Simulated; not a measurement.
Amorphous Al40O60

It comes from a melt-quench run on a machine-learned potential (CHGNet), relaxed afterwards by DFT. O atoms were pushed apart under 1.9 Å during the dynamics, to hinder bonds among them. The hot cell started wider than the set density and was brought back towards it in steps. It is the lowest in DFT energy of 8 quenches. It is a model cell: composition and starting density were chosen by hand, and all elements were melted together. No dispersion term was used.

Methods: PBE, scalar-relativistic without spin-orbit coupling; r2SCAN, scalar-relativistic without spin-orbit coupling; HSE06, scalar-relativistic without spin-orbit coupling. Geometry, pressure, stress and energy are those of the PBE run. Its sampling: a 2×2×2 Γ-centred mesh; Fermi-Dirac width 0.02 eV; no spin polarisation. Other functionals are single points at the zone centre (r2SCAN at 500 eV; exact exchange cut at the cell's faces), free to take moments where seeds were set. At PBE the levels at the filled edge of the gap are localised (band-tail or defect states), and the nearest spread-out levels lie 4.1 eV apart at the zone centre.

```yaml
number_of_atoms_in_the_cell: 100
Density (volume relaxed, without dispersion): 3.07 g/cm³
volume_per_atom: 11.03 Å³
Pressure on a 2×2×2 Γ-centred mesh: 0.03 GPa
Largest force and stress component on that mesh (the relaxation ran on the zone centre alone): 0.03 eV/Å and 0.0 GPa
Energy relative to corundum (lowest mix at this level among the phases computed, not always the ambient ones): 0.163 eV/atom
Level gap on a 2×2×2 Γ-centred mesh (PBE): 3.50 eV
Level gap at the zone centre (PBE): 3.51 eV
Level gap at the zone centre (r2SCAN): 4.14 eV
Level gap at the zone centre (HSE06): 5.19 eV
```

Bonds are counted up to Al-Al 2.66 Å, Al-O 2.26 Å, O-O 1.58 Å. Two cations that share two anions don't count as bonded, nor two that share one unless they lie closer than Al-Al 2.59 Å.

| Property | Result |
|---|---|
| Mean coordination of Al by anions | 4.62 (17 with 4, 21 with 5, 2 with 6) |
| Mean coordination of O | 3.08 (2 with 2, 51 with 3, 7 with 4) |
| Mean Al-O bond | 1.856 Å (spread 0.085 Å, 185 counted) |
| Bond angle at Al | mean 107.1°, spread 23.3° |

Its density started from a set value of 3.10 g/cm³. The simulated quench (nominally 550 K/ps over its main leg) is rapid and tends to freeze in more defects than a deposited or slowly cooled glass has. One small periodic cell is one sample of the glass; other quenches scatter about these values. Volume and shape were free in the relaxation.
